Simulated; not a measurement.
SiS₂ (Ibam, No. 72) was calculated with rVV10 (PAW).

Settings: plane-wave cutoff 500 eV, 10×10×10 k mesh, Fermi–Dirac smearing 0.05 eV, scalar-relativistic PAW data made under PBE.

Computed at the level's own relaxed cell.

### Question
Give the computed volume per atom and band gap.

### Answer

volume per atom: 24.36 Å³/atom
band gap: 2.46 eV (on the SCF k mesh)

Static lattice: no zero-point or thermal effects.

The result took roughly 6 core-minutes.

The program is an electronic-structure code.
